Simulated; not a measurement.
Worked example: self-consistent single point of LuFe2B2 (I4mm, 5 atoms in the cell) in the unnamed code.

Method of the run: PBEsol, default PAW files made with PBE (plane waves; the unnamed code).

```xyz
5
Lattice="-1.7141 1.7141 4.6381 1.7141 -1.7141 4.6381 1.7141 1.7141 -4.6381" Properties=species:S:1:pos:R:3 pbc="T T T"
Lu     0.0000     0.0000     0.0500
Fe     0.0000     1.7141     2.3191
Fe     1.7141     0.0000     2.3191
B      0.0000     0.0000     5.6242
B      0.0000     0.0000     3.6521
```
Moments meant for the start (each program seeds them in its own way; μB, in the order of the atoms Lu Fe Fe B B): 0.0 4.0 4.0 0.0 0.0.

Reference input (self-consistent single point, DFT, PBEsol, plane waves, default PAW files made with PBE): basis.ecutwfc = 420 eV; kpoints.mp_grid.grid = 8 8 8; hamiltonian.xc = pbesol; hamiltonian.pseudopotentials = {kind: paw} (the program's default PAW files); magnetization.spin_polarized = true; scf.occupations.method = fermi_dirac; scf.occupations.width = 0.1 eV. This run's input differs from it in these lines:

Unnamed-code input:
```diff
@@ -15,3 +15,3 @@
 kpoints:
-  mp_grid: { grid: [8, 8, 8] }
+  mp_grid: { grid: [13, 13, 13] }
 hamiltonian:
@@ -22,3 +22,3 @@
 scf:
-  occupations: { method: fermi_dirac, width: 0.1 eV }
+  occupations: { method: fermi_dirac, width: 0.01 eV }
 output:
```

Output (repeated stretches shortened):

```
SCF iter   1: F=—  HF=-23825.596057 eV  |F-HF|=—  |Δ(HF+E_count)|=         —  Δρ=2.79e-1 (↑2.79e-1 ↓6.19e-2)  dr2=3.35e1  dr2_m=1.26e1  M=3.188 μB ∫|m|=3.664 μB  β_m=0.30  ethr=3.10e-3  ⟨swp⟩=5.5  Hψ=75414  notcnv=0  defer=3
Mixer restart at iter 1: flushing history
all-band conjugate gradients solve this SCF's bands
preconditioner: auto → Kerker (q_TF=auto, 2.795 Å⁻¹)
   [... lines left out ...]
SCF iter  13: F=—  HF=-23817.105773 eV  |F-HF|=—  |Δ(HF+E_count)|=   1.78e-7  Δρ=5.93e-6 (↑3.48e-6 ↓5.93e-6)  dr2=4.33e-8  dr2_m=1.17e-9  M=2.904 μB ∫|m|=3.443 μB  β_m=0.94  ethr=1.30e-9  ⟨swp⟩=2.1  Hψ=29111  notcnv=0  defer=1843
SCF iter  14: F=-23817.105773 eV  HF=-23817.105773 eV  |F-HF|=1.66e-8  |Δ(HF+E_count)|=   1.08e-9  Δρ=3.08e-6 (↑2.13e-6 ↓3.08e-6)  dr2=1.79e-8  dr2_m=1.93e-10  M=2.904 μB ∫|m|=3.443 μB  ethr=6.87e-11  ⟨swp⟩=11.7  Hψ=106266  notcnv=0
SCF 1 converged in 14 iterations: F = -23817.105773 eV  dr2 = 1.79e-8
Magnetization: 2.9044 μB (32.9522 up, 30.0478 down)
Absolute magnetization: 3.4456 μB (∫|ρ↑−ρ↓|, with the PAW one-centre terms)
Spin contamination: 0.1228 ħ² per cell (⟨S²⟩ above its minimum at these occupations)
Per-site moments (μB): [-0.0176, 1.4921, 1.4921, -0.0691, -0.0689]
Free energy (F): -23817.105773 eV
Internal energy: -23817.105000 eV  (E = F + TS)
E sigma→0 (E₀):  -23817.105387 eV
Entropy (-TS):   -0.000773 eV (-0.155 meV/atom)
Fermi energy:    17.666546 eV
--- Forces (eV/Å), atoms counted from 1 ---
  atom   1  Lu    -0.00000000     0.00000000    -0.63565370
   [... lines left out ...]
  atom   5  B     -0.00000000    -0.00000000    -0.25948466
--- Stress (GPa, compression-positive) ---
       -3.344586      -0.000000      -0.000000
       -0.000000      -3.344586       0.000000
       -0.000000      -0.000000      -6.858240
  P = ⅓ Tr σ = -4.5158 GPa (-45.158 kbar)
  The stress holds the Pulay correction. Without it, at fixed plane waves, as pw.x and ABINIT print it: P = -4.6597 GPa
```

The run converged in 14 iterations. Against the reference run the free energy rises by 9.0 meV/atom (an effect of the narrower smearing: the energy extrapolated to zero width hardly changes), the pressure goes from -4.69 to -4.52 GPa, the largest force hardly changes (0.629 to 0.636 eV/Å) and the size of the net moment moves little (0.56 to 0.58 μB/atom).

The starting cell comes from a database of computed structures (which also holds hypothetical and non-ambient phases and stackings), without a prior relaxation at this level. Its lattice was rescaled by up to half a per cent. One atom was moved a little off its site on purpose. The magnetic order is the one reached from the typed start; others were not searched systematically. With a pressure of about -5 GPa the cell is away from its equilibrium volume at this level. The unnamed code's pressure includes its estimate of the finite-basis (Pulay) stress.

Cost on one core of a shared machine: roughly 3 min.
